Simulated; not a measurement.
Cell and atoms of amorphous In₉Ga₉Zn₉O₃₇Cu₂:

```xyz
66
Lattice="9.5543 0.1034 -0.0032 0.1034 9.0602 -0.3983 -0.0032 -0.3983 9.6113" Properties=species:S:1:pos:R:3 pbc="T T T"
In     4.1836     0.2071     5.3634
In     6.0856     4.7710     7.3887
In     3.2851     6.0757     2.7766
In     8.4810     0.2542     0.4340
In     8.8190     3.3671     2.1429
In     6.0534     6.0472     4.3858
In     7.0856     6.5369     1.0601
In     8.8354     6.7110     7.2061
In     5.1028     0.8578     1.6835
Ga     1.7369     1.7893     7.0598
Ga     5.9585     7.9709     7.6620
Ga     3.5714     3.9107     5.7856
Ga     7.8590     0.9119     6.5267
Ga     9.5831     6.3456     3.5418
Ga     8.2987     2.9872     8.5625
Ga     2.8890     2.7070     3.0281
Ga     5.0458     1.8980     8.0792
Ga     5.6745     3.8553     1.2567
Zn     2.1810    -0.1862     9.3414
Zn     9.4737     4.0426     5.8421
Zn     0.8458     6.5276     0.6494
Zn     7.5026     8.7682     3.4388
Zn     3.9778     6.8258    -0.1534
Zn     6.5663     2.6608     4.3898
Zn     0.3931     1.4440     4.4905
Zn     2.0666    -0.0384     2.5918
Zn     2.9462     3.7869    -0.0278
O      7.0581     8.7452     1.5132
O      1.9544     0.5362     5.6418
O      8.7100     7.0794    -0.2464
O      5.3655     5.5365     2.1071
O      6.5103     2.5362     2.3774
O      7.8541     8.6565     7.5529
O      7.4514     4.4337     0.5837
O      3.9232     2.9124     1.4957
O      6.7509     6.6241     6.3454
O      7.7496     6.7184     3.2288
O      2.4767     1.6652     8.7480
O      3.6304     8.5409     0.7487
O      1.5894     7.3874     3.3480
O      4.4882     7.3456     3.9917
O      5.6428     4.1554     5.2490
O      9.3596     1.9780     7.1633
O      1.1851     1.9845     2.7960
O      1.3269     7.7396     7.3426
O      4.3062     8.2988     6.8589
O      6.3472     0.7923     5.1550
O      8.8621     0.0521     5.0984
O      5.8248     6.4861     8.8989
O      8.3618     4.5787     7.4510
O      0.3636     5.1040     2.1385
O      1.7672     3.4719     6.2542
O      8.5708     3.1474     4.3037
O      8.9753     2.2863     0.3337
O      6.8274     2.3403     7.4706
O      5.5647     0.5243     9.2108
O      2.6330     5.6487     0.6246
O      0.2980     6.0331     5.3833
O      0.9561     8.6045     0.6870
O      3.0915     4.2908     3.9626
O      4.9681     3.5647     9.0046
O      3.7408     1.0463     3.4344
O      3.9664     5.2521     7.0273
O      4.0647     2.1425     6.4898
Cu     2.8988     6.7473     7.0963
Cu     1.2856     7.8491     5.3715
```

Method: PBE, scalar-relativistic without spin-orbit coupling (plane waves to 420 eV, PAW).

It comes from a melt-quench run on a machine-learned potential (CHGNet), relaxed afterwards by DFT. O atoms were pushed apart under 1.9 Å during the dynamics, to hinder bonds among them. The hot cell started wider than the set density and was brought back towards it in steps. It is the lowest in DFT energy of 2 quenches. It is a model cell: composition and starting density were chosen by hand, and all elements were melted together. No dispersion term was used. Its density started from a set value of 5.94 and ended at 5.94 g/cm³. The simulated quench (nominally 210 K/ps over its main leg) is rapid and tends to freeze in more defects than a deposited or slowly cooled glass has. One small periodic cell is one sample of the glass; other quenches scatter about these values. The volume was held where the preparation left it and the shape relaxed, at a PBE pressure of 1.1 GPa. Stress components on the final sampling reach 1.3 GPa. On a 2×2×2 Γ-centred mesh force components of up to 0.81 eV/Å stay, since the relaxation ran on the zone centre alone.

Cut-offs for bonds: In-In 3.12 Å, In-Ga 2.90 Å, In-Zn 2.90 Å, In-O 2.68 Å, In-Cu 3.01 Å, Ga-Ga 2.68 Å, Ga-Zn 2.68 Å, Ga-O 2.28 Å, Ga-Cu 2.79 Å, Zn-Zn 2.68 Å, Zn-O 2.54 Å, Zn-Cu 2.79 Å, O-O 1.58 Å, O-Cu 2.38 Å, Cu-Cu 2.90 Å. Two cations that share two anions don't count as bonded, nor two that share one unless they lie closer than In-In 3.04 Å, In-Ga 2.82 Å, In-Zn 2.82 Å, In-Cu 2.93 Å, Ga-Ga 2.61 Å, Ga-Zn 2.61 Å, Ga-Cu 2.72 Å, Zn-Zn 2.61 Å, Zn-Cu 2.72 Å, Cu-Cu 2.82 Å.

Give the coordination numbers, mean bond lengths and angles.


The mean coordination of In by anions is 5.78 (3 with 5, 5 with 6, 1 with 7) and the mean coordination of Ga by anions comes out as 4.56 (4 with 4, 5 with 5). The mean coordination of Zn by anions is 4.11 (1 with 3, 6 with 4, 2 with 5); 1 close contacts or bonds to cations besides and the mean coordination of O comes out as 3.73 (10 with 3, 27 with 4). The mean coordination of Cu by anions is 4.00 (1 with 3, 1 with 5); 3 close contacts or bonds to cations besides. The mean In-O bond is 2.229 Å (spread 0.095 Å, 52 counted). The mean Ga-O bond is 1.939 Å (spread 0.072 Å, 41 counted). The mean Zn-O bond is 2.047 Å (spread 0.103 Å, 37 counted) and the mean O-Cu bond comes out as 2.022 Å (spread 0.143 Å, 8 counted). The bond angle at In is mean 104.4°, spread 28.8° and the bond angle at Ga comes out as mean 107.5°, spread 22.9°. The bond angle at Zn is mean 107.9°, spread 21.4° and the bond angle at O is mean 110.4°, spread 15.8°. The bond angle at Cu is mean 105.0°, spread 33.1°. The angles at Zn and Cu include those to bonded cations, not only those between O atoms.

List the pairs of like atoms that count as bonded by the rules above.

Cu65-Cu66 (2.61 Å).
